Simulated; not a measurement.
Substrate model: beta-cristobalite SiO2(100) with geminal silanols, 2x2 cell, lowest Si atoms H-capped and held; cell 10.3 x 10.3 Å; in-plane lattice constant set by hand; about 5 Å thick over the host's atoms, 20 atoms held. Method: PBE-D3(BJ) (plane waves to 420 eV, PAW). Sampling: 1x1x1 k points. The slab states were run without spin polarisation. No spin-orbit coupling. No Hubbard U. A thicker slab, a larger cell or a denser mesh can move such energies by a tenth of an eV or more. Energies are static: no zero-point or thermal part. Each state was relaxed from one prepared geometry.

End state of this step: the surface fragment of WCl6 exchanges a second ligand with a neighbouring O-H group. Atoms near the product:

| atom | x (Å) | y (Å) | z (Å) |
|---|---|---|---|
| Si(0) | 0.122 | 0.351 | 5.730 |
| O(13) | 0.576 | 1.630 | 4.833 |
| O(14) | -0.262 | 4.202 | 4.877 |
| O(38) | -1.179 | 0.770 | 6.637 |
| H(39) | -2.064 | 0.340 | 6.484 |
| H(41) | -1.759 | 2.050 | 7.556 |
| H(43) | -2.095 | 5.712 | 6.600 |
| O(46) | -3.680 | -0.088 | 6.568 |
| H(47) | -3.859 | -0.438 | 7.455 |
| O(48) | -3.728 | 5.194 | 6.633 |
| H(49) | -3.651 | 4.344 | 7.118 |
| W(a0) | 2.687 | 5.436 | 7.992 |
| Cl(a2) | 1.224 | 4.835 | 9.669 |
| Cl(a3) | -2.407 | 2.908 | 8.352 |
| Cl(a4) | 4.283 | 5.937 | 9.605 |
| Cl(a5) | 2.012 | 7.701 | 8.208 |
| Cl(a6) | 3.387 | 3.252 | 7.893 |

Problem. What energy does it take to move HCl into the gas, one a cell, with the surface relaxed behind it, and what are its closest contacts before it leaves?

Solution. 0.47 eV. Its closest contacts to the rest of the cell: H(41)...O(38) 1.68 Å, H(41)...H(39) 2.04 Å, Cl(a3)...H(49) 2.27 Å.

The cristobalite slab is an idealised model of a hydroxylated silica surface, not a relaxed bulk phase.
